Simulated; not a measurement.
Take Fe8N (space group I4/mmm, No. 139; a = 5.5688 Å, c = 6.1432 Å; ferromagnetic; a cell from a computed database, its experimental status unchecked) as the base.

The values are results of PBEsol/PAW, no spin-orbit coupling, not measurements.

For the base:

The pressure is 0.0 GPa. The band gap comes out as zero and the largest site moment is 2.76 μB.

Modification: every lattice vector is stretched by 1.48 %; the atoms relax in the strained cell.

Q: How does this affect the pressure, energy relative to the base, band gap and largest site moment?

A: The pressure (mean of the normal stresses, compression positive) goes from zero to -8.3 GPa; the energy increases by 13 meV/atom; the band gap remains zero; the largest site moment goes up by 0.07 μB to 2.83 μB.

The magnetic state is the one reached from the starting moments; the real material's order can differ, and small cells can't hold many antiferromagnetic ones. No phonon test of stability was made.
